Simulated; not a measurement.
Take MgO in the rock salt structure (space group Fm-3m, No. 225; a = 4.214 Å) as the base.

Modification: every Mg is replaced by Sr; the structure is relaxed again.

Levels (PAW): PBEsol (420 eV, no spin-orbit coupling); r2SCAN (500 eV, without spin-orbit coupling).

The geometry is relaxed with PBEsol.

- PBEsol smallest direct gap = 3.26 eV
- PBEsol lowest conduction level above the VBM at special points = X 3.20 eV; Γ 3.93 eV; K 4.74 eV; U 4.74 eV
- PBEsol electron mass = 1.2 mₑ along k, 0.39 mₑ across (at X)
- PBEsol pressure = -0.01 GPa

Problem. Predict the smallest direct gap, lowest conduction level above the VBM at special points, electron mass and pressure from r2SCAN.

Solution. The smallest direct gap increases by 0.591 eV to 3.86 eV; the lowest conduction level above the VBM at special points goes from X 3.20 eV; Γ 3.93 eV; K 4.74 eV; U 4.74 eV to X 3.79 eV; Γ 4.75 eV; K 5.34 eV; U 5.34 eV; the electron mass becomes 1.2 mₑ along k, 0.40 mₑ across (at X) (PBEsol: 1.2 mₑ along k, 0.39 mₑ across (at X)); the pressure grows by 2.15 GPa (-0.01 GPa → 2.14 GPa).

Single points use the geometry relaxed with PBEsol. Their cutoffs differ, which shifts pressures a little. Effective masses come from finite differences of ±0.01 Å⁻¹. Along k means along the line from Γ to the band edge. No phonon test of stability was made.
